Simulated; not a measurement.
Given:

```xyz
2
Lattice="-0.0217 2.7344 2.7344 2.7344 -0.0217 2.7344 2.7344 2.7344 -0.0217" Properties=species:S:1:pos:R:3 pbc="T T T"
Al    -0.0033    -0.0033    -0.0033
P      1.3651     1.3651     1.3651
```

Level of theory: PBE with spin-orbit coupling, rigid bands (plane waves, PAW). Condition of this run: biaxial stress in (111) of -1.4 GPa (compression positive) (the target of the relaxation). How the cell was made: cell and atoms relaxed with PBEsol, then loaded as said.

Q: Predict the conductivity mass of dilute electrons along the Cartesian x axis (n e² τ/σ_xx) at 300 K.

A: 0.35 mₑ.

Q: What conductivity effective mass, again from σ_xx, do dilute holes have at 300 K?

A: 0.57 mₑ. The conductivity tensor also has large off-diagonal terms under this stress: holes are much lighter along [111] than across it.

Q: And the band gap?

A: 1.54 eV at this level; semilocal functionals usually fall short of the measured gap.

Rigid bands, one relaxation time for all states, no polarons. Geometry: cell and atoms relaxed with PBEsol.
